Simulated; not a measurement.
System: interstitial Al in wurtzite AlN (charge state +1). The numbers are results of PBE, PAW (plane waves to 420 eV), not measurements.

The input:

Input:
```yaml
crystal:
  lattice:
    - [9.39076268, 0.0, 0.0]
    - [-4.69538134, 8.13263904, 0.0]
    - [0.0, 0.0, 10.0363228]
  atoms:
    - { symbol: Al, position: [0.2219935, 0.1105861, 0.2488215] }
    - { symbol: Al, position: [0.2257612, 0.115654, 0.7434825] }
    - { symbol: Al, position: [0.2155231, 0.4408961, 0.2488219] }
    - { symbol: Al, position: [0.2217987, 0.4441351, 0.749325] }
    - { symbol: Al, position: [0.2218489, 0.7776895, 0.2488708] }
    - { symbol: Al, position: [0.2257402, 0.7766969, 0.7435245] }
    - { symbol: Al, position: [0.557225, 0.1118766, 0.2486116] }
    - { symbol: Al, position: [0.5572579, 0.1119323, 0.7456138] }
    - { symbol: Al, position: [0.5429347, 0.4281336, 0.2350047] }
    - { symbol: Al, position: [0.5529377, 0.4435453, 0.7521178] }
    - { symbol: Al, position: [0.5339948, 0.7766387, 0.2374093] }
    - { symbol: Al, position: [0.5529174, 0.7759969, 0.7520083] }
    - { symbol: Al, position: [0.8874297, 0.1076338, 0.2532563] }
    - { symbol: Al, position: [0.8931759, 0.1175911, 0.7543482] }
    - { symbol: Al, position: [0.8874796, 0.4461517, 0.2533029] }
    - { symbol: Al, position: [0.8931573, 0.4421479, 0.7544675] }
    - { symbol: Al, position: [0.7323467, 0.6999404, 0.3468505] }
    - { symbol: Al, position: [0.8942406, 0.7805477, 0.7577673] }
    - { symbol: Al, position: [0.1138506, 0.2237276, 0.4993186] }
    - { symbol: Al, position: [0.1119916, 0.2219574, 0.9994776] }
    - { symbol: Al, position: [0.1138929, 0.5564274, 0.4994576] }
    - { symbol: Al, position: [0.1119855, 0.5564329, 0.9995755] }
    - { symbol: Al, position: [0.1123079, 0.8893243, 0.5014283] }
    - { symbol: Al, position: [0.1361941, 0.9013037, 0.9836128] }
    - { symbol: Al, position: [0.4481268, 0.2242743, 0.4959441] }
    - { symbol: Al, position: [0.4446001, 0.2198106, 0.9948222] }
    - { symbol: Al, position: [0.4404946, 0.5533686, 0.5020448] }
    - { symbol: Al, position: [0.439407, 0.5529301, 0.99834] }
    - { symbol: Al, position: [0.448019, 0.8901702, 0.4959688] }
    - { symbol: Al, position: [0.4445507, 0.8910436, 0.9947718] }
    - { symbol: Al, position: [0.779739, 0.2230256, 0.501154] }
    - { symbol: Al, position: [0.7777771, 0.2221766, 1.0022982] }
    - { symbol: Al, position: [0.7873626, 0.5479544, 0.5228756] }
    - { symbol: Al, position: [0.769987, 0.542784, 0.994405] }
    - { symbol: Al, position: [0.7871456, 0.905447, 0.5225627] }
    - { symbol: Al, position: [0.770054, 0.8939067, 0.9943768] }
    - { symbol: N, position: [0.2252247, 0.1118674, 0.4384558] }
    - { symbol: N, position: [0.2266729, 0.1177416, 0.932381] }
    - { symbol: N, position: [0.2242903, 0.4453285, 0.4380064] }
    - { symbol: N, position: [0.2199197, 0.4431786, 0.9397546] }
    - { symbol: N, position: [0.2251981, 0.7796506, 0.4385049] }
    - { symbol: N, position: [0.226588, 0.7753367, 0.9324052] }
    - { symbol: N, position: [0.5578204, 0.1120408, 0.4377635] }
    - { symbol: N, position: [0.5575312, 0.1119011, 0.936058] }
    - { symbol: N, position: [0.5710231, 0.4626564, 0.4316654] }
    - { symbol: N, position: [0.5526738, 0.4433597, 0.9417945] }
    - { symbol: N, position: [0.5709653, 0.7745521, 0.4315756] }
    - { symbol: N, position: [0.5527327, 0.7757697, 0.9416419] }
    - { symbol: N, position: [0.8905099, 0.1120511, 0.4420134] }
    - { symbol: N, position: [0.8892512, 0.1124084, 0.9437535] }
    - { symbol: N, position: [0.8906161, 0.4447295, 0.4421964] }
    - { symbol: N, position: [0.8892079, 0.443455, 0.9438784] }
    - { symbol: N, position: [0.8841218, 0.7741554, 0.4642302] }
    - { symbol: N, position: [0.8837331, 0.7822157, 0.960361] }
    - { symbol: N, position: [0.1073422, 0.2177351, 0.1900493] }
    - { symbol: N, position: [0.1117272, 0.223572, 0.6880247] }
    - { symbol: N, position: [0.1073607, 0.5559012, 0.1901173] }
    - { symbol: N, position: [0.1117346, 0.5547362, 0.6881877] }
    - { symbol: N, position: [0.1338138, 0.8982512, 0.1699662] }
    - { symbol: N, position: [0.1129752, 0.8897817, 0.6931512] }
    - { symbol: N, position: [0.4419199, 0.2153272, 0.1851783] }
    - { symbol: N, position: [0.4486408, 0.2263491, 0.6841183] }
    - { symbol: N, position: [0.438822, 0.5526878, 0.1884011] }
    - { symbol: N, position: [0.4451808, 0.5558757, 0.6889703] }
    - { symbol: N, position: [0.4417894, 0.8930012, 0.1851899] }
    - { symbol: N, position: [0.4485646, 0.8888467, 0.6841098] }
    - { symbol: N, position: [0.7793173, 0.2229228, 0.1926363] }
    - { symbol: N, position: [0.7798463, 0.2232408, 0.6904242] }
    - { symbol: N, position: [0.774538, 0.5605167, 0.1955641] }
    - { symbol: N, position: [0.7800375, 0.5559676, 0.7074304] }
    - { symbol: N, position: [0.7785809, 0.8878423, 0.1914561] }
    - { symbol: N, position: [0.7799748, 0.8907091, 0.7072139] }
    - { symbol: Al, position: [-0.0886299, -0.2128351, 0.1548165] }
  symmetry: { detect: false }
basis:
  ecutwfc: 420
  ecutrho_ratio: 4
  xc_grid: 2
kpoints:
  mp_grid: { grid: [1, 1, 1] }
hamiltonian:
  xc: pbe
  dispersion: none
  pseudopotentials: { kind: paw }
total_charge: 1
scf:
  occupations: { method: fermi_dirac, width: 0.01 }
  n_extra_bands: 15
  lower_state_search: "off"
relax:
  f_tol: 0.025
  max_steps: 70
  adjacent_minimum: "off"
  escape_saddle: false
output:
  forces: true
```

Output (shortened: later set-up and iteration lines, positions, band rows, forces cut):

```
Relaxation: its limit of steps is 70 (relax.max_steps)
WARN dft: RAYON_NUM_THREADS=4 ignored (pool sized by the plan → 4); use --threads N
Pseudopotentials: kind: paw
Pseudopotential: Al, paw, valence charge 3
Pseudopotential: N, paw, valence charge 5
Functional definition: PBE
Crystal: 73 atoms, lattice volume = 766.491 Å³
Basis set: ecut = 420 eV, 14913 PW (Γ), exchange–correlation on 128×128×144 points (8 copies of the dense FFT grid, shifted against one another)
Bands: 160, of which v1, the nominal top of the filled ones, is band 145 counted from 1 (144 counted from 0)
Symmetry: 1 space group operations
k-points: 1
Initial density: superposition of atomic densities (neutral atoms scaled as one to the charged cell's electrons …
Initial wavefunctions: pseudopotential atomic-orbital guess
Eigensolver: davidson (1 slots, one band per worker (no LLC map))
Functional: x = pbe(κ = 0.804, μ = 0.2195149727645171), c = pbe(β = 0.06672455060314922)
SCF iter   1: F=—  HF=-33808.498125 eV  |F-HF|=—  |Δ(HF+E_count)|=         —  Δρ=8.14e-3  dr2=4.87e-1  ethr=1.77e-3  ⟨swp⟩=6.0  Hψ=777  notcnv=0
all-band conjugate gradients solve this SCF's bands
preconditioner: auto → Resta (q_TF=auto, 2.320 Å⁻¹)
SCF iter   2: F=—  HF=-33808.369199 eV  |F-HF|=—  |Δ(HF+E_count)|=   1.29e-1  Δρ=1.81e-3  dr2=2.64e-2  ethr=1.68e-4  ⟨swp⟩=3.0  Hψ=309  notcnv=0  defer=10
SCF iter   3: F=—  HF=-33808.366876 eV  |F-HF|=—  |Δ(HF+E_count)|=   2.32e-3  Δρ=8.45e-4  dr2=6.16e-3  ethr=9.10e-6  ⟨swp⟩=3.0  Hψ=290  notcnv=0  defer=10
SCF iter   4: F=—  HF=-33808.366110 eV  |F-HF|=—  |Δ(HF+E_count)|=   7.66e-4  Δρ=1.81e-4  dr2=3.30e-4  ethr=2.12e-6  ⟨swp⟩=2.0  Hψ=263  notcnv=0  defer=10
SCF iter   5: F=—  HF=-33808.366108 eV  |F-HF|=—  |Δ(HF+E_count)|=   1.71e-6  Δρ=9.02e-5  dr2=6.92e-5  ethr=1.14e-7  ⟨swp⟩=2.0  Hψ=304  notcnv=0  defer=10
SCF iter   6: F=-33808.366098 eV  HF=-33808.366100 eV  |F-HF|=2.05e-6  |Δ(HF+E_count)|=   8.03e-6  Δρ=2.80e-5  dr2=6.81e-6  ethr=5.39e-9  ⟨swp⟩=4.0  Hψ=562  notcnv=0
SCF 1 converged in 6 iterations: F = -33808.366098 eV  dr2 = 6.81e-6
relax step   1: F+E_penalty+E_count = -33808.36609823 eV  Δ(F+E_penalty+E_count) = +0.000e0 eV  Δτ_max = 0.0000 Å  (6 SCF iters, dr2 threshold 1.56e-5 eV, accepted)
density extrapolation: transplant  |δρ|_rms = 6.737e-2 e/Å³  SAD shift = 1.682e-2 e/Å³
SCF 2 converged in 5 iterations: F = -33808.726023 eV  dr2 = 1.20e-5
relax step   2: F+E_penalty+E_count = -33808.72602280 eV  Δ(F+E_penalty+E_count) = -3.599e-1 eV  Δτ_max = 0.0531 Å  (5 SCF iters, dr2 threshold 1.00e-4 eV, accepted)
density extrapolation: transplant  |δρ|_rms = 6.733e-2 e/Å³  SAD shift = 2.884e-2 e/Å³
SCF 3 converged in 6 iterations: F = -33808.981723 eV  dr2 = 9.89e-6
relax step   3: F+E_penalty+E_count = -33808.98172261 eV  Δ(F+E_penalty+E_count) = -2.557e-1 eV  Δτ_max = 0.1546 Å  (6 SCF iters, dr2 threshold 1.00e-4 eV, accepted)
density extrapolation: transplant  |δρ|_rms = 6.736e-2 e/Å³  SAD shift = 3.265e-2 e/Å³
SCF 4 converged in 7 iterations: F = -33809.145562 eV  dr2 = 1.15e-6
relax step   4: F+E_penalty+E_count = -33809.14556204 eV  Δ(F+E_penalty+E_count) = -1.638e-1 eV  Δτ_max = 0.1414 Å  (7 SCF iters, dr2 threshold 7.61e-6 eV, accepted)
density extrapolation: transplant  |δρ|_rms = 6.762e-2 e/Å³  SAD shift = 2.347e-2 e/Å³
SCF 5 converged in 6 iterations: F = -33809.295719 eV  dr2 = 7.93e-6
relax step   5: F+E_penalty+E_count = -33809.29571912 eV  Δ(F+E_penalty+E_count) = -1.502e-1 eV  Δτ_max = 0.0800 Å  (6 SCF iters, dr2 threshold 2.68e-5 eV, accepted)
density extrapolation: transplant  |δρ|_rms = 6.784e-2 e/Å³  SAD shift = 5.927e-2 e/Å³
SCF 6 converged in 6 iterations: F = -33809.228658 eV  dr2 = 2.02e-5
relax step   6: F+E_penalty+E_count = -33809.22865768 eV  Δ(F+E_penalty+E_count) = +6.706e-2 eV  Δτ_max = 0.1908 Å  (6 SCF iters, dr2 threshold 1.00e-4 eV, rejected (line search))
density extrapolation: transplant  |δρ|_rms = 6.834e-2 e/Å³  SAD shift = 3.966e-2 e/Å³
SCF 7 converged in 9 iterations: F = -33809.472530 eV  dr2 = 8.76e-9
relax step   7: F+E_penalty+E_count = -33809.47253049 eV  Δ(F+E_penalty+E_count) = -1.768e-1 eV  Δτ_max = 0.0742 Å  (9 SCF iters, accepted)
density extrapolation: transplant  |δρ|_rms = 6.805e-2 e/Å³  SAD shift = 2.449e-2 e/Å³
SCF 8 converged in 5 iterations: F = -33809.557314 eV  dr2 = 5.46e-5
relax step   8: F+E_penalty+E_count = -33809.55731449 eV  Δ(F+E_penalty+E_count) = -8.478e-2 eV  Δτ_max = 0.1000 Å  (5 SCF iters, dr2 threshold 8.73e-5 eV, accepted)
density extrapolation: transplant  |δρ|_rms = 6.817e-2 e/Å³  SAD shift = 3.241e-2 e/Å³
SCF 9 converged in 6 iterations: F = -33809.520278 eV  dr2 = 6.30e-6
relax step   9: F+E_penalty+E_count = -33809.52027762 eV  Δ(F+E_penalty+E_count) = +3.704e-2 eV  Δτ_max = 0.1362 Å  (6 SCF iters, dr2 threshold 2.01e-5 eV, rejected (line search))
density extrapolation: transplant  |δρ|_rms = 6.817e-2 e/Å³  SAD shift = 1.873e-2 e/Å³
SCF 10 converged in 8 iterations: F = -33809.592276 eV  dr2 = 4.48e-8
relax step  10: F+E_penalty+E_count = -33809.59227621 eV  Δ(F+E_penalty+E_count) = -3.496e-2 eV  Δτ_max = 0.0666 Å  (8 SCF iters, accepted)
density extrapolation: transplant  |δρ|_rms = 6.818e-2 e/Å³  SAD shift = 1.422e-2 e/Å³
SCF 11 converged in 8 iterations: F = -33809.588847 eV  dr2 = 4.28e-8
relax step  11: F+E_penalty+E_count = -33809.58884706 eV  Δ(F+E_penalty+E_count) = +3.429e-3 eV  Δτ_max = 0.0597 Å  (8 SCF iters, rejected (line search))
density extrapolation: transplant  |δρ|_rms = 6.815e-2 e/Å³  SAD shift = 7.082e-3 e/Å³
SCF 12 converged in 7 iterations: F = -33809.597414 eV  dr2 = 6.28e-8
relax step  12: F+E_penalty+E_count = -33809.59741434 eV  Δ(F+E_penalty+E_count) = -5.138e-3 eV  Δτ_max = 0.0298 Å  (7 SCF iters, accepted)
density extrapolation: transplant  |δρ|_rms = 6.816e-2 e/Å³  SAD shift = 2.035e-3 e/Å³
SCF 13 converged in 6 iterations: F = -33809.597790 eV  dr2 = 3.85e-8
relax step  13: F+E_penalty+E_count = -33809.59778987 eV  Δ(F+E_penalty+E_count) = -3.755e-4 eV  Δτ_max = 0.0082 Å  (6 SCF iters, accepted)
SCF converged after 6 iterations
Free energy (F): -33809.597790 eV
Harris-Foulkes:  -33809.597790 eV  (|F-HF|=1.53e-8)
Internal energy: -33809.597790 eV  (E = F + TS)
E sigma→0 (E₀):  -33809.597790 eV
Fermi energy:    10.501412 eV
--- Per-component energies (eV) ---
  E_band       = 570.714654
  E_kinetic    = 5762.219297
  E_local      = -8175.585187  (includes V_loc(G=0)·N_el)
  E_nonlocal   = 1999.646008
  E_hartree    = 2865.135616
  E_xc         = -3698.589124
  E_vxc        = -3906.434368  (∫ρ·V_xc dr)
  E_paw        = -21891.395891  (= ΣΔE_a)
  E_vpaw       = -839.406331  (= ΣTr[D̂ρ^β])
  E_aug_tail   = 0.003528  (compensation charges beyond the density's cutoff)
  E_ewald      = -10671.032037
  E_smearing   = -0.000000  (= −TS)
  E_closure    = -0.000000  (closes the sum)
  E_deformation_potential = 17.174665  (in the stress; not in F)
  Σ components = -33809.597790   (vs F -33809.597790, Δ=0.00e0)
  [band-id]    e_kinetic+e_local+e_nonlocal+2·e_hartree+e_vxc+e_vpaw+e_augmentation_tail = 570.714178   (vs E_band 570.714654, Δ=-4.76e-4)
--- Band table ---
  band table: none
--- Relaxed structure (13 steps of the walk, 10 accepted, 0 SCFs on fresh bases) ---
```
